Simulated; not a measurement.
```
Ga8AsN7
1.0
    6.65951     0.00012     0.00004
    0.00011     5.74174    -0.00741
    0.00004    -0.00693     5.40629
Ga N As
8 7 1
Direct
  0.99983   0.27831   0.01217
  0.49983   0.34703   0.00840
  0.28286   0.85364   0.01204
  0.71691   0.85360   0.01202
  0.25369   0.16744   0.50870
  0.74599   0.16742   0.50872
  0.49982   0.66741   0.50853
  0.99982   0.66625   0.42846
  0.99982   0.31285   0.37655
  0.49983   0.33802   0.38256
  0.26176   0.84050   0.37555
  0.73792   0.84049   0.37555
  0.26397   0.16935   0.87975
  0.73572   0.16934   0.87974
  0.49989   0.66674   0.87672
  0.99990   0.66206   0.86641
```

The mixing enthalpy is taken against the end members in the wurtzite type (which need not be the stable form of GaAs), relaxed in the same cell and mesh.

Values marked by level come from PBE (plane waves to 420 eV, PAW); PBE with spin-orbit coupling (plane waves to 420 eV, PAW). Geometries and values that name no level are of the first. Values not marked SOC have no spin–orbit coupling; PBE gaps are too small against experiment. Its k-point mesh 3×4×4, Fermi–Dirac width 0.01 eV.

### Question
Read the composition, order, volume and bond lengths of this relaxed alloy cell off the structure above, and give its mixing enthalpy and gap.

### Answer
A 16-atom cell of Ga(N,As) started in the wurtzite structure, site fractions N 0.875, As 0.125, short-range order -0.14 among the nearest mixed sites of the first mixed sublattice (0 is random, a negative value favours unlike neighbours), space group Pm at the end.
```
Quantity                                                                                               Result
----------------------------------------------------------  -------------------------------------------------
volume per atom                                                                                      12.92 Å³
Ga–N bonds (within 1.22 times the sum of covalent radii)         1.998 Å on average, from 1.942 to 2.048 (28)
As–Ga bonds (within 1.22 times the sum of covalent radii)         2.337 Å on average, from 2.319 to 2.368 (4)
mixing enthalpy per site of the mixed sublattice                                                      261 meV
departure of the mean lattice parameter from Vegard's line  under 0.15 %, inside the noise of the relaxations
PBE gap over the mesh and listed points off it                                                        0.69 eV
PBE+SOC gap over the mesh and listed points off it                                                    0.68 eV
```
